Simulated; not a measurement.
Take GaN in the wurtzite structure (space group P6_3mc, No. 186; a = 3.183 Å, c = 5.185 Å) as the base.

The other end (x = 1) is AlN in the wurtzite structure (space group P6_3mc, No. 186): 10.46 Å³/atom, gap 4.09 eV.

Method: PBEsol (PAW, no spin-orbit coupling).

Before the change:

| Property | Value |
|---|---|
| Valence-band top at Γ | 0.00, 0.00, -0.04 eV |
| Band gap | 1.88 eV |
| Volume per atom | 11.37 Å³ |

Perturbation: a fraction x = 0.833 of the Ga sites is given to Al, ordered in a cell of 12 atoms (starting symmetry Cm) and fully relaxed.

Tabulated Pauling electronegativity and covalent radius: Ga 1.81, 1.22 Å; Al 1.61, 1.21 Å.

Starting cell:

```
CELL_PARAMETERS angstrom
     -3.11025     0.00000     0.00000
      1.55512    -2.69355    -5.06740
      0.00000    -5.38711     5.06740
ATOMIC_POSITIONS crystal
  Al 0.44414 0.88828 0.88919
  Al 0.77747 0.55495 0.55586
  Al 0.11081 0.22162 0.22253
  Al 0.72192 0.44384 0.94475
  Al 0.05525 0.11050 0.61141
  Ga 0.38859 0.77717 0.27808
  N  0.23635 0.47270 0.09699
  N  0.56968 0.13936 0.76365
  N  0.90301 0.80603 0.43032
  N  0.84746 0.69492 0.81921
  N  0.18079 0.36158 0.48587
  N  0.51413 0.02825 0.15254
```

### Question
What does the calculation give for the valence-band top at Γ, band gap, mean first-shell distances and volume per atom after the change?

### Answer
The valence-band top at Γ (three highest levels, from the VBM) changes from 0.00, 0.00, -0.04 eV to 0.00, -0.10, -0.17 eV; the band gap goes up by 1.77 eV, from 1.88 eV to 3.65 eV; the mean first-shell distances comes out as Ga–N 1.940 Å (GaN: three bonds of 1.946 Å and one of 1.953 Å), Al–N 1.897 Å (AlN: three bonds of 1.892 Å and one of 1.904 Å); the volume per atom decreases by 0.756 Å³ (11.37 Å³ → 10.62 Å³).

Each cell is one ordered arrangement of few atoms, which overstates ordering effects compared with a random alloy. Stability against distortions was not tested.
